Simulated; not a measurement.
## B6P (space group R-3m, No. 166; a cell from a computed database, its experimental status unchecked)

B$_{6}$P has the trigonal space group R-3m, hexagonal axes (No. 166), Pearson symbol hR14. Conventional cell: a = b = 5.970 Å, c = 11.789 Å, α = β = 90.00°, γ = 120.00°. B1 on 18h sees 5 B at 1.741–1.800 Å and 1 P at 1.909 Å. B2 on 18h is coordinated by 6 B at 1.733–1.868 Å. P on 6c sees 3 B at 1.909 Å and 1 P at 2.239 Å (tetrahedral). (Neighbours: up to the widest gap in distance over summed covalent radii, below 1.35, at either atom.)
(The calculation used a cell of 14 atoms; values per cell refer to that cell.)

All numbers come from an electronic-structure code, PBEsol, PAW, cutoff 420 eV, spin-orbit coupling left out. k-mesh 6×6×6 (Γ-centred); smearing 0.05 eV (Fermi–Dirac).

```yaml
volume_per_atom: 8.66 Å³
density: 2.62 g/cm³
band_gap: 2.40 eV, indirect, L–Γ (60 % along) → L
Electron mass (principal values): 0.19, 0.54, 1.0 mₑ
total_energy: -236.869 eV/atom (σ→0; compares only within this code and set-up)
```

Effective masses come from finite differences of ±0.01 Å⁻¹. Stability against distortions was not tested.
